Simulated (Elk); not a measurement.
Worked example: self-consistent single point of ZnSnP2 (I-42d, 8 atoms in the cell) in Elk.

Method: PBE, all-electron FP-LAPW, Elk's shipped species files, LAPW+lo basis in Elk.

The change in words: lattice scaled by 0.98. Reference geometry:
```
ZnSnP2
1.0
   -2.85255     2.85255     5.71992
    2.85255    -2.85255     5.71992
    2.85255     2.85255    -5.71992
Zn Sn P
2 2 4
Direct
  0.75000   0.25000   0.50000
  0.00000   0.00000   0.00000
  0.25000   0.75000   0.50000
  0.50000   0.50000   0.00000
  0.37500   0.35362   0.47862
  0.64638   0.12500   0.02138
  0.87500   0.89638   0.52138
  0.10362   0.62500   0.97862
```

Reference input (self-consistent single point, DFT, PBE, all-electron FP-LAPW, Elk's shipped species files, LAPW+lo basis): xctype = 20; rgkmax = 7.5; stype = 0; swidth = 0.0001 Ha; ngridk = 4 4 4; gmaxvr = 14 1/bohr; nxoapwlo = 1; rmtscf = 0.93; maxscl = 100. This run's input differs from it in these lines:

```diff
@@ -28,8 +28,8 @@
 scale
-  13.2269539
+  12.96241563
 
 avec
-   -0.4075422109    0.4075422109    0.8172017454
-    0.4075422109   -0.4075422109    0.8172017454
-    0.4075422109    0.4075422109   -0.8172017454
+   -0.4075421915    0.4075421915    0.8172017647
+    0.4075421915   -0.4075421915    0.8172017647
+    0.4075421915    0.4075421915   -0.8172017647
```

The program printed (abridged):

```
│ Self-consistent loop started │
│ Loop number : 1 │
 total energy                :     -17320.7608288
│ Loop number : 2 │
 total energy                :     -17321.2543268
RMS change in Kohn-Sham potential (target) :   0.3977906732     (  0.1000000000E-05)
Absolute change in total energy (target)   :   0.4934979745     (  0.1000000000E-03)
│ Loop number : 3 │
 total energy                :     -17320.5730934
RMS change in Kohn-Sham potential (target) :   0.3888664062     (  0.1000000000E-05)
Absolute change in total energy (target)   :   0.5578589780     (  0.1000000000E-03)
│ Loop number : 4 │
   [... lines left out ...]
Absolute change in total energy (target)   :   0.2065436383E-03 (  0.1000000000E-03)
│ Loop number : 15 │
 total energy                :     -17319.3175380
RMS change in Kohn-Sham potential (target) :   0.1083348414E-06 (  0.1000000000E-05)
Absolute change in total energy (target)   :   0.1611680091E-03 (  0.1000000000E-03)
│ Loop number : 16 │
 total energy                :     -17319.3175334
RMS change in Kohn-Sham potential (target) :   0.3484255373E-07 (  0.1000000000E-05)
Absolute change in total energy (target)   :   0.4486786929E-04 (  0.1000000000E-03)
Convergence targets achieved

│ Loop number : 17 │

Energies :
 Fermi                       :     0.202593400878
 total energy                :     -17319.3175347

Density of states at Fermi energy :   0.8600937257E-05
 (states/Hartree/unit cell)

Estimated indirect band gap :   0.3604261064E-01
 from k-point      1 to k-point      1
Estimated direct band gap   :   0.3604261064E-01
 at k-point      1

Charges :
 core                        :    124.0000000
 valence                     :    96.00000000
 interstitial                :    15.39222528
 muffin-tins (core leakage)
  species :    1 (Zn)
   atom    1                 :    28.69826015     (  0.2229494338E-03)
   atom    2                 :    28.69826015     (  0.2229494338E-03)
  species :    2 (Sn)
   atom    1                 :    47.78354686     (  0.2004573671E-03)
   [... lines left out ...]
   atom    2                 :    12.91104018     (  0.7628526785E-03)
   atom    3                 :    12.91104018     (  0.7628526785E-03)
   atom    4                 :    12.91104018     (  0.7628526785E-03)
 total in muffin-tins        :    204.6077747
 total calculated charge     :    219.9671055
 total charge                :    220.0000000
 error                       :   0.3289446094E-01

│ Self-consistent loop stopped │
```

The run converged in 17 iterations. The count includes the last loop, which Elk runs after its targets are met. Against the reference run the total energy goes up by 20.0 meV/atom and the gap on the mesh goes from 0.652 to 0.981 eV.

The starting cell comes from a database of computed structures (which also holds hypothetical and non-ambient phases and stackings), without a prior relaxation at this level. Its lattice was rescaled by a random factor within 2.5 % of one. For this run, on top of that: lattice scaled by 0.98. Values depend on the basis (sphere radii, cutoffs, local orbitals), which need not be converged.

Cost on one core of a shared machine: roughly 7 min.
